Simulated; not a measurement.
## Response to strain in KTaO3

Base system: KTaO3 in the cubic perovskite structure (space group Pm-3m, No. 221; a = 3.952 Å). Axes: x, y, z lie along the cube axes.

Strains are applied to the cell along z, with the other cell strains held at zero. Symmetry (P4/mmm) keeps the atoms on their centrosymmetric sites, so polar off-centring is not allowed.

Calculations: LDA (PAW, scalar-relativistic without spin-orbit coupling).

Candidates:
(a) uniaxial strain ε_zz = +0.60 %
(b) uniaxial strain ε_zz = +1.20 %
(c) uniaxial strain ε_zz = +2.40 %
(d) uniaxial strain ε_zz = +1.80 %

Notes on the quantities. energy relative to the base: free energy F.

### Question
Order them by energy relative to the base, highest first.

### Answer
(c) uniaxial strain ε_zz = +2.40 % (+10 meV/atom), (d) uniaxial strain ε_zz = +1.80 % (+5.8 meV/atom), (b) uniaxial strain ε_zz = +1.20 % (+2.6 meV/atom), (a) uniaxial strain ε_zz = +0.60 % (+0.7 meV/atom)

Whether these cells are dynamically stable was not tested.
